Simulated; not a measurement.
A 32-atom cell of Ag vacancy + C interstitial in fcc Ag, charge 0, off equilibrium (a step of a relaxation). Method: PBE, PAW (plane waves to 420 eV). 6×6×6 shifted k-points, no spin polarisation. The relaxation began from host sites. No random moves were made, so the site's symmetry is held. Other starts of this defect can end lower.

```
32
Lattice="8.297 0.000 0.000 0.000 8.297 0.000 0.000 0.000 8.297" Properties=species:S:1:pos:R:3 pbc="T T T"
Ag    -0.026     2.067     2.067
Ag     2.048     0.000     2.131
Ag     2.048     2.131     0.000
Ag    -0.029     0.000     4.148
Ag    -0.026     2.067     6.230
Ag     2.048     0.000     6.166
Ag     2.069     2.079     4.148
Ag    -0.029     4.148     0.000
Ag    -0.026     6.230     2.067
Ag     2.069     4.148     2.079
Ag     2.048     6.166     0.000
Ag     0.002     4.148     4.148
Ag    -0.026     6.230     6.230
Ag     2.069     4.148     6.217
Ag     2.069     6.217     4.148
Ag     4.180     0.000     0.000
Ag     4.170     2.084     2.084
Ag     6.236     0.000     2.045
Ag     6.236     2.045     0.000
Ag     4.136     0.000     4.148
Ag     4.170     2.084     6.213
Ag     6.236     0.000     6.251
Ag     6.227     2.066     4.148
Ag     4.136     4.148     0.000
Ag     4.170     6.213     2.084
Ag     6.227     4.148     2.066
Ag     6.236     6.251     0.000
Ag     4.147     4.148     4.148
Ag     4.170     6.213     6.213
Ag     6.227     4.148     6.231
Ag     6.227     6.231     4.148
C      1.681     0.000     0.000
```

Task: Which atoms (counted from 1) feel the largest forces, and how much energy is released by the end of this relaxation?

Result: 
```
atom     Fx     Fy     Fz  size (eV/Å)
----  -----  -----  -----  -----------
C32    0.31   0.00   0.00         0.31
Ag16  -0.18   0.00   0.00         0.18
Ag6   -0.04   0.00   0.03         0.05
Ag2   -0.04   0.00  -0.03         0.05
Ag11  -0.04   0.03   0.00         0.05
Ag3   -0.04  -0.03   0.00         0.05
```
Relaxation lowers the energy by 0.075 eV.
